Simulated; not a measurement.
# (Hf,Ce)O2: CeHfO₄

A 24-atom cell of (Hf,Ce)O2 started in the tetragonal zirconia type structure, site fractions Hf 0.500, Ce 0.500, short-range order -0.33 among the nearest mixed sites of the first mixed sublattice (0 is random, a negative value favours unlike neighbours), space group Cc at the end, its cell sheared away from the tetragonal shape.

These are PBE (plane waves to 420 eV, PAW) values and carry that method's errors. Spin–orbit coupling is left out; the runs are not spin-polarised; PBE gaps are too small against experiment; cerium has no Hubbard term. Its k-point mesh 5×5×2, Fermi–Dirac width 0.01 eV.

The volume per atom is 13.06 Å³ and the Ce–O bonds (within 1.22 times the sum of covalent radii) comes out as 2.377 Å on average, from 2.267 to 2.535 (32). The Hf–O bonds (within 1.22 times the sum of covalent radii) comes out as 2.125 Å on average, from 2.042 to 2.259 (24). The check of the structure type is not passed: over a tenth of the atoms count other neighbours than the ideal type within 1.2 times their shortest bond (scaled by covalent radii), so no mixing enthalpy is given and the PBE gap over the mesh and listed points off it is 1.89 eV.

```xyz
24
Lattice="3.9557 3.5906 0.0006 -3.9559 3.5906 0.0003 0.0016 -0.0009 11.0306" Properties=species:S:1:pos:R:3 pbc="T T T"
Hf     1.9896     1.8127     3.0249
Hf     1.9902     1.8124     8.5401
Ce    -1.9660     1.8129     2.6474
Ce    -1.9665     1.8125     8.1627
Ce     0.0116     0.0178     0.0867
Hf     0.0114     0.0173     5.2166
Hf     0.0110     3.6083    -0.2983
Ce     0.0110     3.6082     5.6024
O     -2.2809     3.8591     1.7224
O     -1.6527     3.8586     7.2375
O      2.3066     3.3576     1.7236
O      1.6716     3.3572     7.2389
O     -2.0263     3.6379     4.4056
O     -1.9055     3.6374     9.9207
O      2.0491     3.5778     4.4062
O      1.9306     3.5773     9.9215
O     -0.3079     2.0743     1.0115
O     -0.3111     1.5514     6.5257
O      0.3331     5.1421     1.0114
O      0.3297     5.6647     6.5278
O      0.0840     1.8175     3.8533
O      0.0847     1.8074     9.3686
O     -0.0608     5.3986     3.8541
O     -0.0601     5.4076     9.3693
```
